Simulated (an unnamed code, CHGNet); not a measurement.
**Hg (R-3m, No. 166, 1 atoms in the cell): properties by level of theory**

```json
[
 {"level (code)": "CHGNet 0.3.0", "equilibrium lattice constant a (Å)": "4.931", "lattice parameter c (Å)": "4.395"},
 {"level (code)": "LDA (unnamed code)", "equilibrium lattice constant a (Å)": "3.512", "lattice parameter c (Å)": "6.374"},
 {"level (code)": "PBE+SOC (unnamed code)", "equilibrium lattice constant a (Å)": "4.224", "lattice parameter c (Å)": "5.437"},
 {"level (code)": "PBEsol+SOC (unnamed code)", "equilibrium lattice constant a (Å)": "3.547", "lattice parameter c (Å)": "6.397"},
 {"level (code)": "PBE-D3(BJ) (unnamed code)", "equilibrium lattice constant a (Å)": "3.626", "lattice parameter c (Å)": "6.629"},
 {"level (code)": "PBE-D4 (unnamed code)", "equilibrium lattice constant a (Å)": "3.643", "lattice parameter c (Å)": "6.612"}
]
```

Caveats: the cells started from α-mercury, and a and c are for hexagonal axes; the cell moved over 20 % in volume from its start and left the shape of α-mercury (PBE+SOC, which ended close to simple cubic, and CHGNet 0.3.0, which ended between simple cubic and body-centred cubic), so these two rows describe other structures than the rest; the relaxation could not lower the start's symmetry, so the cell can be a saddle point above a distorted one (CHGNet 0.3.0, LDA, PBE+SOC, PBEsol+SOC, PBE-D3(BJ), PBE-D4). The unnamed code's density-functional and Hartree–Fock values are scalar-relativistic unless marked +SOC, with PAW data made under PBE.

Computed values are for the static lattice.

The unnamed code is a quantum-chemistry and plane-wave program.
